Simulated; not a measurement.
Starting structure for the (221) surface of rock-salt CaO in its 1x1 cell (cut with top plane Ca + O, bottom plane Ca + O), outermost plane spacing 0.81 Å in the ideal cut.

```yaml
crystal:
  lattice:
    - [3.41620, 0.00000, 0.00000]
    - [0.00000, 10.24860, 0.00000]
    - [0.00000, 0.00000, 27.50000]
  atoms:
    - { symbol: Ca, position: [0.50000, 0.72222, 0.29504] }
    - { symbol: O, position: [0.00000, 0.22222, 0.29504] }
    - { symbol: Ca, position: [0.00000, 0.44444, 0.32432] }
    - { symbol: O, position: [0.50000, 0.94444, 0.32432] }
    - { symbol: Ca, position: [0.50000, 0.16667, 0.35360] }
    - { symbol: O, position: [0.00000, 0.66667, 0.35360] }
    - { symbol: Ca, position: [0.00000, 0.88889, 0.38288] }
    - { symbol: O, position: [0.50000, 0.38889, 0.38288] }
    - { symbol: Ca, position: [0.50000, 0.61111, 0.41216] }
    - { symbol: O, position: [0.00000, 0.11111, 0.41216] }
    - { symbol: Ca, position: [0.00000, 0.33333, 0.44144] }
    - { symbol: O, position: [0.50000, 0.83333, 0.44144] }
    - { symbol: Ca, position: [0.50000, 0.05556, 0.47072] }
    - { symbol: O, position: [0.00000, 0.55556, 0.47072] }
    - { symbol: Ca, position: [0.00000, 0.77778, 0.50000] }
    - { symbol: O, position: [0.50000, 0.27778, 0.50000] }
    - { symbol: Ca, position: [0.50000, 0.50000, 0.52928] }
    - { symbol: O, position: [0.00000, 0.00000, 0.52928] }
    - { symbol: Ca, position: [0.00000, 0.22222, 0.55856] }
    - { symbol: O, position: [0.50000, 0.72222, 0.55856] }
    - { symbol: Ca, position: [0.50000, 0.94444, 0.58784] }
    - { symbol: O, position: [0.00000, 0.44444, 0.58784] }
    - { symbol: Ca, position: [0.00000, 0.66667, 0.61712] }
    - { symbol: O, position: [0.50000, 0.16667, 0.61712] }
    - { symbol: Ca, position: [0.50000, 0.38889, 0.64640] }
    - { symbol: O, position: [0.00000, 0.88889, 0.64640] }
    - { symbol: Ca, position: [0.00000, 0.11111, 0.67568] }
    - { symbol: O, position: [0.50000, 0.61111, 0.67568] }
    - { symbol: Ca, position: [0.50000, 0.83333, 0.70496] }
    - { symbol: O, position: [0.00000, 0.33333, 0.70496] }
```

Method: PBE (plane waves to 420 eV, PAW).

Slab: 30 atoms, Ca15O15, 11.3 Å thick at the start; k 8x3x1, smearing 0.025 eV, dipole-corrected; all atoms relaxed; start symmetry kept, larger cells not searched; no spin, no spin-orbit, no U.

**Question.** Which atoms move most when this structure relaxes, how far, and what energy is gained?

**Answer.** the energy falls by 5.71 eV. Moves over a fifth of the largest (Å, atoms counted from 1):

```tsv
atom	Δx	Δy	Δz
Ca5	0.00	-0.14	-0.51
Ca25	0.00	0.14	0.51
O6	0.00	-0.05	-0.49
O26	0.00	0.05	0.49
Ca1	0.00	0.31	0.09
Ca29	0.00	-0.31	-0.09
O2	0.00	0.24	0.16
O30	0.00	-0.24	-0.16
O4	0.00	-0.15	0.21
O28	0.00	0.15	-0.21
Ca3	0.00	-0.14	0.17
Ca27	0.00	0.14	-0.17
Ca7	0.00	0.15	0.08
Ca23	0.00	-0.15	-0.08
O8	0.00	0.13	0.03
O24	0.00	-0.13	-0.03
O10	0.00	-0.03	0.12
O22	0.00	0.03	-0.12
```

Path of the relaxation:

```csv
step,E − E_final (eV)
1,5.708
2,2.050
3,0.631
4,0.088
5,0.042
7,0.001
8,0.000
9,0.000
```
